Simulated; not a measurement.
System: W-vacancy pair (W on one host Ag site, one Ag site vacant) in fcc Ag (neutral cell). Level of theory: PBE, PAW (plane waves to 420 eV).

Cell of 32 host sites held at the relaxed PBE lattice; a 2×2×2 k-point mesh shifted by half a step; Fermi-Dirac width 0.10 eV, spin-restricted; finite-size errors left in. Energies are static. Spin-orbit coupling is left out. Forms of the defect that were not tried may lie lower. The start lies 0.19 eV above the lowest site run (PBE).

Barriers: single points on a 4×4×4 k-point mesh shifted by half a step at the bands' geometries (they differ from the bands' own by up to 0.19 eV, and are uncertain by about as much).

The step: a nearby Ag atom hops onto the vacant site (W-vacancy distance between ideal sites 2.93 → 4.15 Å); the atom moves 2.86 Å along (0.00, -0.50, 0.48) of the unit cell; the moving atom starts with neighbours 2 Ag at 2.87, 2 Ag at 2.90, Ag at 2.93, 3 Ag at 2.94, 2 Ag at 2.95, Ag at 2.97 Å and ends with 2 Ag at 2.86, 2 Ag at 2.91, 2 Ag at 2.92, 3 Ag at 2.96, Ag at 2.97; W at 2.89 Å.

Question: What migration barrier of this step does PBE, PAW give?

Answer: 0.51 eV forward and 0.70 eV backward. At the saddle the moving atom has neighbours 2 Ag at 2.69, 2 Ag at 2.72, Ag at 3.08, Ag at 3.17, Ag at 3.30; W at 3.26 Å. The saddle point's order was not checked, and it lies on a symmetry element of the cell, where a band can be held.
